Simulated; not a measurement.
The starting structures come from a database of crystals and need not be the phases stable at ambient conditions.

## Evanescent states of CdGeO3 (R-3, not sure to be the ambient phase, 10 atoms a cell, 11.9 Å³ an atom, -8 GPa at this level) along the normal of (110)

Calculation: r2SCAN (plane waves, PAW).

No gap correction and no spin-orbit coupling.

Energies count from the valence-band top; κ is the least over a 6×4 mesh across the current.

```json
[
 {"E (eV)": "0.06", "κ (1/Å)": "0.151", "where": "off Γ"},
 {"E (eV)": "0.17", "κ (1/Å)": "0.183", "where": "Γ"},
 {"E (eV)": "0.28", "κ (1/Å)": "0.183", "where": "Γ"},
 {"E (eV)": "0.39", "κ (1/Å)": "0.186", "where": "Γ"},
 {"E (eV)": "0.49", "κ (1/Å)": "0.188", "where": "Γ"},
 {"E (eV)": "0.60", "κ (1/Å)": "0.188", "where": "Γ"},
 {"E (eV)": "0.71", "κ (1/Å)": "0.188", "where": "Γ"},
 {"E (eV)": "0.82", "κ (1/Å)": "0.186", "where": "Γ"},
 {"E (eV)": "0.94", "κ (1/Å)": "0.183", "where": "Γ"},
 {"E (eV)": "1.04", "κ (1/Å)": "0.179", "where": "Γ"},
 {"E (eV)": "1.16", "κ (1/Å)": "0.173", "where": "Γ"},
 {"E (eV)": "1.26", "κ (1/Å)": "0.166", "where": "Γ"},
 {"E (eV)": "1.38", "κ (1/Å)": "0.156", "where": "Γ"},
 {"E (eV)": "1.49", "κ (1/Å)": "0.144", "where": "Γ"},
 {"E (eV)": "1.59", "κ (1/Å)": "0.129", "where": "Γ"},
 {"E (eV)": "1.71", "κ (1/Å)": "0.110", "where": "Γ"},
 {"E (eV)": "1.81", "κ (1/Å)": "0.085", "where": "Γ"},
 {"E (eV)": "1.93", "κ (1/Å)": "0.040", "where": "Γ"}
]
```

Task: How thick must the barrier be to attenuate the transmission by 10^6 when the electrodes' Fermi level lies at 0.17 eV, and what attenuation does that film give at 1.04 eV?

Result: d = 6 ln 10 / (2 × 0.183) = 37.7 Å. At 1.04 eV it gives 6 × 0.179/0.183 = 5.9 decades.
